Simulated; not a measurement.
**AlN, alloy series**

Base system: AlN in the zinc blende structure (space group F-43m, No. 216).

```yaml
crystal:
  lattice:
    - [0.00000, 2.18477, 2.18477]
    - [2.18477, 0.00000, 2.18477]
    - [2.18477, 2.18477, 0.00000]
  atoms:
    - { symbol: N, position: [0.75000, 0.75000, 0.75000] }
    - { symbol: Al, position: [0.00000, 0.00000, 0.00000] }
```

The other end (x = 1) is GaN in the zinc blende structure (space group F-43m, No. 216): 11.38 Å³/atom, gap 2.17 eV; this end may not be an ambient phase.

Ga replaces a fraction x of Al; each row is one arrangement (x, atoms in the cell, starting space group or random), fully relaxed.

The values are results of r2SCAN, PAW, 500 eV (spin-orbit coupling left out), earlier PAW set, not measurements.

Notes on the quantities. gap character: in this cell's own zone, which can be folded.

```csv
change,band gap,gap character
base,3.93 eV,"indirect, Γ (within 0.1 meV) → X"
"x(Ga) = 0.25, 8 atoms, R3m",?,?
"x(Ga) = 0.667, 6 atoms, P3m1",2.81 eV,direct at Γ
"x(Ga) = 0.667, 6 atoms, I-4m2",2.93 eV,direct at Γ
"x(Ga) = 0.75, 8 atoms, R3m",2.62 eV,direct at Γ
"x(Ga) = 0.75, 8 atoms, Cm",2.72 eV,direct at Γ
```

Problem. Fill in the withheld entries from the trend.

Solution. 
- x(Ga) = 0.25, 8 atoms, R3m, band gap: 3.54 eV
- x(Ga) = 0.25, 8 atoms, R3m, gap character: indirect, Γ → F

These are small ordered cells, not random alloys; other orderings at the same x differ. No phonon test of stability was made. This is not the structure that AlN has at room temperature and ambient pressure. This is not the structure that GaN has at room temperature and ambient pressure. Labels are those of the standard path for the cell's own space group.
